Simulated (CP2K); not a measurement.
How far to go with shifted k-point meshes: PbTe (I4mm, 2 atoms in the cell)

```xyz
2
Lattice="4.5542 0.0000 0.0000 2.2771 3.9441 0.0000 2.2771 1.3147 3.7185" Properties=species:S:1:pos:R:3 pbc="T T T"
Te     4.5896     2.6498     1.8304
Pb     0.0000     0.0000     0.0000
```

Level of theory: PBE, GPW, DZVP-MOLOPT-SR-GTH basis, GTH-PBE potentials (GTH_POTENTIALS) (CP2K).

Base settings: CUTOFF = 400 Ry; REL_CUTOFF = 40 Ry; SMEAR/METHOD = FERMI_DIRAC; ELECTRONIC_TEMPERATURE = 580.23 K; KPOINTS/SCHEME = MONKHORST-PACK 3 3 3; XC_FUNCTIONAL = PBE; Te/BASIS_SET = DZVP-MOLOPT-SR-GTH-q6; Te/POTENTIAL = GTH-PBE-q6; Pb/BASIS_SET = DZVP-MOLOPT-SR-GTH-q4; Pb/POTENTIAL = GTH-PBE-q4.

Shifted meshes do not hold Γ, so a gap read on them misses any band edge there.

Only quantities that move along the ladder and can be compared are tabulated.

The starting cell has typed, rounded lattice constants, without a prior relaxation at this level. Its lattice was rescaled by up to half a per cent. One atom was moved a little off its site on purpose. Spin-orbit coupling is off. Values carry the incompleteness of an atom-centred basis.

Steps (KPOINTS/SCHEME): MONKHORST-PACK 2 2 2; MACDONALD 3 3 3 0.1666666667 0.1666666667 0.1666666667; MONKHORST-PACK 4 4 4; MACDONALD 5 5 5 0.1 0.1 0.1; MONKHORST-PACK 6 6 6; MACDONALD 7 7 7 0.07142857143 0.07142857143 0.07142857143; MONKHORST-PACK 8 8 8; MACDONALD 9 9 9 0.05555555556 0.05555555556 0.05555555556; MONKHORST-PACK 10 10 10; MONKHORST-PACK 12 12 12; MACDONALD 13 13 13 0.03846153846 0.03846153846 0.03846153846; MONKHORST-PACK 14 14 14; MONKHORST-PACK 16 16 16; MACDONALD 17 17 17 0.02941176471 0.02941176471 0.02941176471.

**Question.** What is the coarsest KPOINTS/SCHEME that holds the pressure within 0.2 GPa of the last step, with all finer ones?

**Answer.** MACDONALD 3 3 3 0.1666666667 0.1666666667 0.1666666667; the step before is off by 1.9 GPa.

**Question.** What is the coarsest KPOINTS/SCHEME that holds the forces within 0.01 eV/Å of the last step, with all finer ones?

**Answer.** MONKHORST-PACK 6 6 6; the step before is off by 0.015 eV/Å.

```csv
KPOINTS/SCHEME,free energy less the last step's (meV/atom),pressure (GPa),largest difference of a force vector from the last step's (eV/Å),gap on the mesh (eV)
MONKHORST-PACK 2 2 2,-288.19,0.77,0.079,2.913
MACDONALD 3 3 3 0.1666666667 0.1666666667 0.1666666667,39.90,2.81,0.060,0.727
MONKHORST-PACK 4 4 4,-3.07,2.67,0.020,1.358
MACDONALD 5 5 5 0.1 0.1 0.1,-0.29,2.62,0.015,0.716
MONKHORST-PACK 6 6 6,-0.16,2.62,0.008,1.108
MACDONALD 7 7 7 0.07142857143 0.07142857143 0.07142857143,0.32,2.64,0.005,0.713
MONKHORST-PACK 8 8 8,-0.21,2.62,0.003,0.953
MACDONALD 9 9 9 0.05555555556 0.05555555556 0.05555555556,0.09,2.63,0.002,0.712
MONKHORST-PACK 10 10 10,-0.02,2.63,0.001,0.873
MONKHORST-PACK 12 12 12,0.00,2.63,0.000,0.827
MACDONALD 13 13 13 0.03846153846 0.03846153846 0.03846153846,0.00,2.63,0.000,0.712
MONKHORST-PACK 14 14 14,0.00,2.63,0.000,0.798
MONKHORST-PACK 16 16 16,0.00,2.63,0.000,0.779
MACDONALD 17 17 17 0.02941176471 0.02941176471 0.02941176471,0.00,2.63,0.000,0.712
```

The gap on the mesh jumps up and down from mesh to mesh; it is no smooth measure of convergence.
